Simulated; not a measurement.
Functionals compared on H2O on the (000-1) surface of 4H silicon carbide (H on every top atom; a constructed slab, bottom: 1 H on 1 bottom sites), one in a cell of 33 Å², started at the site 'hollow H-H-H over Si at depth 4.2 Å', in the program (plane waves, PAW). The structure was relaxed with PBE; the other rows are single points on it, each with its references at the same level. Cutoff 420 eV (500 eV for r2SCAN). HSE06 used the coarser mesh 3x3x1.

Model: 43-atom slab, 10.8 Å thick at the start with caps and adatoms under the adsorbate (thin: gaps and levels are the slab's own), 4x4x1 mesh, Fermi-Dirac 0.01 eV, dipole correction, 20 atoms held, the rest relaxed; no symmetry held; no spin, no spin-orbit, no U, no dispersion correction. At the end no host atom lies within bonding distance. In PBE it is, or lies within 0.03 eV of, the lowest of the starts that converged. These notes are the PBE run's. Adsorption energies are against H2O(g). A negative adsorption energy means that the adsorbate is more stable on the surface than in its reference.

| functional | adsorption energy (eV) | rough cost of the single point |
|---|---|---|
| PBE | -0.06 | – |
| RPBE | -0.01 | about 90 core-seconds (a rough figure) |
| r2SCAN | [?] | around 2.9 core-minutes (rough) |
| HSE06 | -0.05 | roughly 30 core-minutes |

Some entries are withheld; supply them.


- r2SCAN, adsorption energy (eV): -0.09

The program is a first-principles code.
